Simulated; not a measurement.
Structure of amorphous Si36N48 on rock-salt TiN (001) (periodic cell): The frame is taken from a snapshot of dynamics held at 300 K (mean kinetic temperature of the stretch 334 K), run with the CHGNet potential and a short-range wall. N atoms were pushed apart under 1.9 Å during the dynamics, to hinder bonds among them. The film was packed at a set density and make-up, and crystal atoms are held in the hot stages. The stretch lasted under a few ps.

```yaml
crystal:
  lattice:
    - [9.00904, 0.00000, 0.00000]
    - [0.00000, 9.00904, 0.00000]
    - [0.00000, 0.00000, 20.49230]
  atoms:
    - { symbol: N, position: [0.99290, 0.01328, 0.01345] }
    - { symbol: N, position: [0.99567, 0.32846, 0.98900] }
    - { symbol: N, position: [0.98689, 0.67769, 0.02271] }
    - { symbol: N, position: [0.30185, 0.99867, 0.01208] }
    - { symbol: N, position: [0.31541, 0.35290, 0.01847] }
    - { symbol: N, position: [0.33197, 0.69396, 0.01602] }
    - { symbol: N, position: [0.66294, 0.00830, 0.01407] }
    - { symbol: N, position: [0.66647, 0.33519, 0.00737] }
    - { symbol: N, position: [0.66711, 0.66966, 0.99764] }
    - { symbol: N, position: [0.16811, 0.19148, 0.11321] }
    - { symbol: N, position: [0.15267, 0.51019, 0.12039] }
    - { symbol: N, position: [0.16109, 0.83265, 0.12140] }
    - { symbol: N, position: [0.49911, 0.17456, 0.11273] }
    - { symbol: N, position: [0.50143, 0.50209, 0.11345] }
    - { symbol: N, position: [0.50082, 0.84895, 0.11561] }
    - { symbol: N, position: [0.83111, 0.18430, 0.11269] }
    - { symbol: N, position: [0.82322, 0.50405, 0.12242] }
    - { symbol: N, position: [0.83431, 0.84427, 0.11522] }
    - { symbol: N, position: [0.00262, 0.00811, 0.21513] }
    - { symbol: N, position: [0.00024, 0.33439, 0.21940] }
    - { symbol: N, position: [0.98958, 0.65509, 0.22184] }
    - { symbol: N, position: [0.33372, 0.99766, 0.21795] }
    - { symbol: N, position: [0.33502, 0.31615, 0.22473] }
    - { symbol: N, position: [0.31420, 0.66184, 0.22349] }
    - { symbol: N, position: [0.67066, 0.99787, 0.22932] }
    - { symbol: N, position: [0.66816, 0.31827, 0.22194] }
    - { symbol: N, position: [0.66988, 0.67193, 0.21946] }
    - { symbol: N, position: [0.19061, 0.16307, 0.31933] }
    - { symbol: N, position: [0.16941, 0.48916, 0.34155] }
    - { symbol: N, position: [0.15720, 0.82672, 0.32210] }
    - { symbol: N, position: [0.49968, 0.17152, 0.32410] }
    - { symbol: N, position: [0.49458, 0.48836, 0.31917] }
    - { symbol: N, position: [0.48279, 0.82603, 0.31895] }
    - { symbol: N, position: [0.83981, 0.19025, 0.34133] }
    - { symbol: N, position: [0.84471, 0.49300, 0.31797] }
    - { symbol: N, position: [0.84059, 0.82475, 0.31802] }
    - { symbol: Ti, position: [0.16035, 0.19203, 0.00814] }
    - { symbol: Ti, position: [0.17761, 0.52880, 0.01638] }
    - { symbol: Ti, position: [0.13767, 0.83522, 0.01908] }
    - { symbol: Ti, position: [0.49501, 0.16911, 0.01895] }
    - { symbol: Ti, position: [0.48169, 0.51092, 0.01396] }
    - { symbol: Ti, position: [0.49793, 0.85325, 0.00951] }
    - { symbol: Ti, position: [0.82334, 0.16552, 0.01593] }
    - { symbol: Ti, position: [0.83437, 0.49911, 0.02268] }
    - { symbol: Ti, position: [0.83106, 0.85717, 0.01916] }
    - { symbol: Ti, position: [0.99970, 0.02281, 0.11855] }
    - { symbol: Ti, position: [0.99528, 0.35028, 0.11736] }
    - { symbol: Ti, position: [0.99266, 0.66898, 0.11828] }
    - { symbol: Ti, position: [0.32106, 0.00366, 0.11815] }
    - { symbol: Ti, position: [0.33835, 0.33275, 0.12067] }
    - { symbol: Ti, position: [0.33346, 0.67515, 0.12224] }
    - { symbol: Ti, position: [0.66169, 0.00426, 0.11521] }
    - { symbol: Ti, position: [0.66554, 0.33677, 0.11558] }
    - { symbol: Ti, position: [0.65423, 0.68286, 0.11453] }
    - { symbol: Ti, position: [0.16198, 0.17125, 0.21629] }
    - { symbol: Ti, position: [0.16224, 0.49121, 0.22180] }
    - { symbol: Ti, position: [0.17083, 0.84732, 0.21753] }
    - { symbol: Ti, position: [0.50278, 0.15023, 0.22320] }
    - { symbol: Ti, position: [0.49458, 0.49566, 0.21726] }
    - { symbol: Ti, position: [0.50051, 0.81793, 0.22148] }
    - { symbol: Ti, position: [0.83302, 0.17177, 0.22820] }
    - { symbol: Ti, position: [0.82333, 0.49775, 0.22293] }
    - { symbol: Ti, position: [0.83364, 0.83896, 0.21979] }
    - { symbol: Ti, position: [0.00204, 0.99941, 0.32822] }
    - { symbol: Ti, position: [0.00542, 0.33990, 0.31655] }
    - { symbol: Ti, position: [0.98454, 0.67112, 0.32962] }
    - { symbol: Ti, position: [0.33958, 0.98465, 0.33421] }
    - { symbol: Ti, position: [0.35794, 0.31445, 0.34872] }
    - { symbol: Ti, position: [0.33281, 0.65713, 0.32522] }
    - { symbol: Ti, position: [0.66728, 0.96829, 0.32534] }
    - { symbol: Ti, position: [0.66991, 0.35975, 0.32680] }
    - { symbol: Ti, position: [0.65361, 0.65869, 0.34058] }
    - { symbol: Si, position: [0.22056, 0.22682, 0.83601] }
    - { symbol: Si, position: [0.95406, 0.43391, 0.76358] }
    - { symbol: Si, position: [0.54350, 0.92662, 0.71424] }
    - { symbol: Si, position: [0.78706, 0.13419, 0.80473] }
    - { symbol: Si, position: [0.68907, 0.45177, 0.58233] }
    - { symbol: Si, position: [0.43597, 0.48831, 0.83898] }
    - { symbol: Si, position: [0.27573, 0.10481, 0.70338] }
    - { symbol: Si, position: [0.65472, 0.87259, 0.47973] }
    - { symbol: Si, position: [0.27574, 0.98579, 0.92951] }
    - { symbol: Si, position: [0.91303, 0.84845, 0.56748] }
    - { symbol: Si, position: [0.79720, 0.79510, 0.79636] }
    - { symbol: Si, position: [0.11872, 0.90474, 0.80904] }
    - { symbol: Si, position: [0.41122, 0.97118, 0.57032] }
    - { symbol: Si, position: [0.43681, 0.68974, 0.71894] }
    - { symbol: Si, position: [0.84344, 0.60182, 0.47120] }
    - { symbol: Si, position: [0.96356, 0.32614, 0.52593] }
    - { symbol: Si, position: [0.73491, 0.10823, 0.56781] }
    - { symbol: Si, position: [0.15929, 0.37544, 0.64150] }
    - { symbol: Si, position: [0.76650, 0.65599, 0.69441] }
    - { symbol: Si, position: [0.10709, 0.08449, 0.59080] }
    - { symbol: Si, position: [0.48404, 0.80803, 0.85237] }
    - { symbol: Si, position: [0.69753, 0.62061, 0.91562] }
    - { symbol: Si, position: [0.94016, 0.95332, 0.68626] }
    - { symbol: Si, position: [0.35836, 0.62033, 0.58501] }
    - { symbol: Si, position: [0.84929, 0.11339, 0.42393] }
    - { symbol: Si, position: [0.10347, 0.66883, 0.69615] }
    - { symbol: Si, position: [0.45788, 0.34000, 0.73630] }
    - { symbol: Si, position: [0.01018, 0.41141, 0.90730] }
    - { symbol: Si, position: [0.14422, 0.51340, 0.42538] }
    - { symbol: Si, position: [0.68956, 0.31391, 0.68885] }
    - { symbol: Si, position: [0.69468, 0.33402, 0.91649] }
    - { symbol: Si, position: [0.19190, 0.68783, 0.86972] }
    - { symbol: Si, position: [0.51201, 0.52945, 0.46112] }
    - { symbol: Si, position: [0.28235, 0.32793, 0.51128] }
    - { symbol: Si, position: [0.16247, 0.01723, 0.47480] }
    - { symbol: Si, position: [0.35273, 0.77758, 0.46462] }
    - { symbol: N, position: [0.68751, 0.99150, 0.75953] }
    - { symbol: N, position: [0.83892, 0.61029, 0.77047] }
    - { symbol: N, position: [0.75011, 0.17943, 0.88334] }
    - { symbol: N, position: [0.42602, 0.84227, 0.77252] }
    - { symbol: N, position: [0.03912, 0.25874, 0.59681] }
    - { symbol: N, position: [0.54193, 0.74151, 0.44623] }
    - { symbol: N, position: [0.37541, 0.65001, 0.87006] }
    - { symbol: N, position: [0.85473, 0.47623, 0.53750] }
    - { symbol: N, position: [0.82553, 0.47603, 0.90917] }
    - { symbol: N, position: [0.05479, 0.48277, 0.69681] }
    - { symbol: N, position: [0.42224, 0.00755, 0.65576] }
    - { symbol: N, position: [0.29180, 0.68580, 0.66183] }
    - { symbol: N, position: [0.60292, 0.75420, 0.67950] }
    - { symbol: N, position: [0.15113, 0.86884, 0.89019] }
    - { symbol: N, position: [0.03422, 0.05119, 0.41820] }
    - { symbol: N, position: [0.13608, 0.72415, 0.78145] }
    - { symbol: N, position: [0.83983, 0.27575, 0.74903] }
    - { symbol: N, position: [0.10378, 0.34926, 0.47019] }
    - { symbol: N, position: [0.11688, 0.02884, 0.66950] }
    - { symbol: N, position: [0.12091, 0.55629, 0.91516] }
    - { symbol: N, position: [0.70935, 0.98685, 0.42036] }
    - { symbol: N, position: [0.94731, 0.75840, 0.65559] }
    - { symbol: N, position: [0.26216, 0.12293, 0.54125] }
    - { symbol: N, position: [0.79982, 0.77032, 0.51432] }
    - { symbol: N, position: [0.83741, 0.19231, 0.50430] }
    - { symbol: N, position: [0.30138, 0.94286, 0.43176] }
    - { symbol: N, position: [0.30842, 0.60484, 0.43843] }
    - { symbol: N, position: [0.66523, 0.25606, 0.60746] }
    - { symbol: N, position: [0.52817, 0.53772, 0.55334] }
    - { symbol: N, position: [0.48265, 0.52359, 0.75830] }
    - { symbol: N, position: [0.22211, 0.06885, 0.78544] }
    - { symbol: N, position: [0.73257, 0.48916, 0.66066] }
    - { symbol: N, position: [0.33430, 0.79991, 0.54901] }
    - { symbol: N, position: [0.45255, 0.92756, 0.91189] }
    - { symbol: N, position: [0.55941, 0.46800, 0.90442] }
    - { symbol: N, position: [0.05834, 0.34573, 0.83080] }
    - { symbol: N, position: [0.93294, 0.94144, 0.78580] }
    - { symbol: N, position: [0.25200, 0.45920, 0.57505] }
    - { symbol: N, position: [0.58454, 0.99096, 0.53591] }
    - { symbol: N, position: [0.43166, 0.34498, 0.45275] }
    - { symbol: N, position: [0.31684, 0.29281, 0.68389] }
    - { symbol: N, position: [0.00040, 0.63310, 0.42831] }
    - { symbol: N, position: [0.68236, 0.77763, 0.86484] }
    - { symbol: N, position: [0.68933, 0.52032, 0.42461] }
    - { symbol: N, position: [0.06562, 0.93253, 0.54194] }
    - { symbol: N, position: [0.37731, 0.32141, 0.81754] }
    - { symbol: N, position: [0.82599, 0.98111, 0.61962] }
    - { symbol: N, position: [0.22861, 0.16939, 0.91670] }
```

Calculation: PBE, scalar-relativistic without spin-orbit coupling (plane waves to 420 eV, PAW). Sampling: a 2×2×1 Γ-centred mesh; Fermi-Dirac width 0.1 eV; no spin polarisation.

**Question.** What static pressure (without the ions' kinetic part) does the frame have on this sampling and cutoff?

**Answer.** 1.01 GPa

**Question.** Which atoms bear the largest forces, and how large is the r.m.s. force component?

**Answer.** Si81 (3.55 eV/Å along [0.71, 0.50, -0.50]), N149 (3.12 eV/Å along [-0.86, -0.48, -0.16]), Ti64 (2.96 eV/Å along [0.81, -0.05, -0.58]), Si98 (2.55 eV/Å along [0.83, -0.06, 0.56]), Si84 (2.45 eV/Å along [0.06, 0.82, -0.58]), N123 (2.44 eV/Å along [-0.93, 0.19, 0.32]), Ti67 (2.36 eV/Å along [-0.85, 0.49, -0.21]), Si74 (2.32 eV/Å along [-0.32, -0.47, 0.82]). The r.m.s. component is 0.87 eV/Å.
